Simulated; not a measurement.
Step 3 of the relaxation of Sb on the Al site in wurtzite AlN, charge 0: positions (Å) and forces (eV/Å). The numbers are results of PBE, PAW (plane waves to 420 eV), not measurements. 2×2×2 shifted k-points, no spin polarisation. The relaxation began from the geometry relaxed at the charge before, with small random moves. Other starts of this defect can end lower.

```
96
Lattice="9.3908 0.0000 0.0000 0.0000 10.8435 0.0000 0.0000 0.0000 10.0363" Properties=species:S:1:pos:R:3:forces:R:3 pbc="T T T"
Sb     0.0100     1.8792     5.0868    0.0151    0.0079   -0.4538
Al    -0.0011     3.6723     2.3648    0.0360   -0.0900   -0.1485
Al     1.5915     0.8825     2.3945   -0.1845    0.0493   -0.1239
Al     1.5794     4.5825     4.9717    0.0375    0.0645    0.0726
N      0.0015     1.8146     1.8746    0.0381   -0.0056    0.0826
N     -0.0016     3.9311     4.2071   -0.0114   -0.3223    0.1764
N      1.7091     0.7920     4.2837   -0.1008    0.1415    0.1317
N      1.6084     4.5406     1.8616    0.0091    0.0217    0.0333
Al     0.0003     1.7988     9.9380   -0.0020   -0.0248   -0.3818
Al     0.0003     3.6367     7.6054   -0.0191   -0.0055    0.1135
Al     1.6076     0.8660     7.6253   -0.0985   -0.0337    0.0563
Al     1.5924     4.5376    10.0122   -0.0618    0.0000   -0.0192
N     -0.0027     1.7718     7.4808    0.0133   -0.0085   -0.1852
N      0.0009     3.6642     9.4983   -0.0018    0.2846    0.1918
N      1.6176     0.8641     9.5122    0.2402   -0.1385    0.2582
N      1.5469     4.5063     6.8987    0.0426    0.0035   -0.0492
Al     0.0010     7.2333     4.9889   -0.0033    0.0676    0.0403
Al     0.0014     9.0191     2.4908   -0.0043    0.0349    0.0009
Al     1.5731     6.3305     2.4877    0.0305    0.0025   -0.0394
Al     1.5968     9.8954     4.9974   -0.0672   -0.1175   -0.0546
N      0.0009     7.2152     1.8877   -0.0059    0.0154    0.0400
N     -0.0012     9.0430     4.4077    0.0911   -0.0362    0.0087
N      1.5918     6.3806     4.4006   -0.0255   -0.0489   -0.0208
N      1.5641     9.8991     1.8852    0.0274   -0.0237    0.0570
Al     0.0013     7.2200    10.0084   -0.0082   -0.0256   -0.0338
Al     0.0007     9.0342     7.5023   -0.0038   -0.0135   -0.0027
Al     1.5656     6.3229     7.4936   -0.0126    0.0296    0.0388
Al     1.5736     9.8985    10.0284    0.0435    0.0676    0.0033
N      0.0006     7.2273     6.9022    0.0043    0.0116   -0.0241
N     -0.0001     9.0277     9.4110   -0.0031   -0.0217    0.0139
N      1.5717     6.3335     9.4029    0.0095    0.0144    0.0004
N      1.5721     9.9368     6.9108    0.0128    0.0458    0.0276
Al     3.1501     1.7943     4.9914    0.0778    0.1223    0.0305
Al     3.1351     3.6192     2.4822   -0.0236   -0.0139    0.0275
Al     4.6981     0.9062     2.4990   -0.0155   -0.0030   -0.0589
Al     4.6957     4.5076     4.9912    0.0087   -0.0132    0.0395
N      3.1522     1.8221     1.8878    0.0827    0.0068    0.0447
N      3.1169     3.6126     4.4061    0.0492   -0.0754   -0.0468
N      4.6993     0.9053     4.4109    0.0181   -0.0357   -0.0312
N      4.6968     4.5166     1.8879    0.0050   -0.0163    0.0209
Al     3.1555     1.8123    10.0287   -0.0396   -0.0651   -0.0170
Al     3.1226     3.6026     7.4906   -0.0004    0.0360    0.0156
Al     4.6953     0.8956     7.5028    0.0031    0.0189    0.0041
Al     4.6963     4.5076    10.0082    0.0010    0.0277   -0.0274
N      3.1126     1.7900     6.9100    0.0592   -0.0218   -0.0702
N      3.1329     3.6081     9.3998    0.0213   -0.0054    0.0074
N      4.6963     0.8989     9.4100   -0.0081    0.0121   -0.0071
N      4.6958     4.5021     6.9024    0.0063   -0.0058   -0.0228
Al     3.1561     7.2305     4.9988    0.0005   -0.0311    0.0287
Al     3.1375     9.0294     2.4922    0.0117   -0.0221   -0.0478
Al     4.6963     6.3207     2.4804    0.0040    0.0008   -0.0271
Al     4.6972     9.9434     4.9979    0.0025   -0.0332    0.0365
N      3.1387     7.2293     1.8857   -0.0047    0.0043    0.0298
N      3.1583     9.0159     4.4044   -0.0118    0.0605   -0.0151
N      4.6972     6.3048     4.3958   -0.0039    0.0366   -0.0049
N      4.6968     9.9450     1.8941   -0.0087    0.0143    0.0364
Al     3.1370     7.2216    10.0123    0.0153    0.0107   -0.0335
Al     3.1387     9.0221     7.5068    0.0011   -0.0011    0.0132
Al     4.6962     6.3086     7.5070   -0.0036   -0.0087    0.0226
Al     4.6963     9.9380    10.0157   -0.0043    0.0194   -0.0256
N      3.1380     7.2174     6.9104    0.0056    0.0049   -0.0318
N      3.1417     9.0226     9.4143   -0.0003   -0.0277    0.0026
N      4.6959     6.3107     9.4171    0.0078    0.0013   -0.0024
N      4.6965     9.9353     6.9110   -0.0007   -0.0141   -0.0232
Al     6.2468     1.8000     4.9938   -0.0915    0.0362    0.0247
Al     6.2588     3.6182     2.4838    0.0054   -0.0033    0.0028
Al     7.8092     0.8845     2.3965    0.0988    0.0871   -0.0859
Al     7.8119     4.5844     4.9771   -0.0600    0.0543   -0.0166
N      6.2421     1.8212     1.8892   -0.0341    0.0015    0.0565
N      6.2745     3.6111     4.4053   -0.0256    0.0007   -0.0186
N      7.6992     0.8033     4.2926    0.0757    0.1321    0.1195
N      7.7843     4.5407     1.8614   -0.0362    0.0299    0.0247
Al     6.2368     1.8113    10.0298    0.0541   -0.0618   -0.0193
Al     6.2689     3.6013     7.4932   -0.0102    0.0449   -0.0064
Al     7.7844     0.8591     7.6248    0.0391    0.1028    0.0915
Al     7.8005     4.5377    10.0124    0.0489    0.0028   -0.0249
N      6.2760     1.7906     6.9105   -0.0036   -0.0408   -0.0458
N      6.2593     3.6071     9.4006   -0.0134    0.0070    0.0210
N      7.7745     0.8635     9.5131   -0.2477   -0.1473    0.2647
N      7.8422     4.5075     6.8972   -0.0125   -0.0093    0.0193
Al     6.2373     7.2321     4.9991   -0.0081   -0.0201    0.0277
Al     6.2550     9.0295     2.4926   -0.0146   -0.0252   -0.0400
Al     7.8197     6.3299     2.4894   -0.0316    0.0106   -0.0613
Al     7.8024     9.8957     4.9920   -0.0174   -0.0404    0.0649
N      6.2541     7.2293     1.8861    0.0091    0.0113    0.0307
N      6.2373     9.0192     4.4052    0.0122    0.0486   -0.0268
N      7.8002     6.3818     4.4005    0.0333   -0.0655   -0.0007
N      7.8275     9.9034     1.8911   -0.0013   -0.0745    0.0271
Al     6.2548     7.2224    10.0124   -0.0058   -0.0038   -0.0307
Al     6.2557     9.0233     7.5066   -0.0201    0.0010    0.0291
Al     7.8272     6.3245     7.4944   -0.0072    0.0167    0.0334
Al     7.8173     9.8999    10.0328   -0.0242    0.0611   -0.0174
N      6.2535     7.2188     6.9108    0.0136    0.0019   -0.0324
N      6.2514     9.0232     9.4159   -0.0038   -0.0283   -0.0087
N      7.8209     6.3339     9.4029   -0.0156    0.0094    0.0054
N      7.8205     9.9406     6.9138    0.0014   -0.0691   -0.0842
```

The cell's energy here lies 0.18 eV above the relaxed end, reached after 9 steps.
